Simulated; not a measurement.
# ZnGeP2: response to strain

Base system: ZnGeP2 in the chalcopyrite structure (space group I-42d, No. 122).

```yaml
crystal:
  lattice:
    - [-2.74998, 2.74998, 5.42257]
    - [2.74998, -2.74998, 5.42257]
    - [2.74998, 2.74998, -5.42257]
  atoms:
    - { symbol: Zn, position: [0.75000, 0.25000, 0.50000] }
    - { symbol: Zn, position: [0.00000, 0.00000, 0.00000] }
    - { symbol: Ge, position: [0.25000, 0.75000, 0.50000] }
    - { symbol: Ge, position: [0.50000, 0.50000, 0.00000] }
    - { symbol: P, position: [0.12831, 0.12500, 0.50331] }
    - { symbol: P, position: [0.62169, 0.62500, 0.49669] }
    - { symbol: P, position: [0.37500, 0.87169, 0.99669] }
    - { symbol: P, position: [0.87500, 0.37831, 0.00331] }
```

Cartesian axes are those of the cell as printed.

Strains are applied to the cell and any free atomic positions relax.

The values are results of an electronic-structure code, PBE, PAW, cutoff 420 eV, no SOC, earlier PAW set, not measurements.

Candidates:
(a) uniaxial strain ε_xx = −4.66 %
(b) uniaxial strain ε_zz = +4.69 %
(c) uniaxial strain ε_xx = +2.02 %

Notes on the quantities. energy relative to the base: free energy F.

### Question
Order them by energy relative to the base, lowest first.

### Answer
(c) uniaxial strain ε_xx = +2.02 % (+3.1 meV/atom), (b) uniaxial strain ε_zz = +4.69 % (+16 meV/atom), (a) uniaxial strain ε_xx = −4.66 % (+17 meV/atom)

Stability against distortions was not tested.
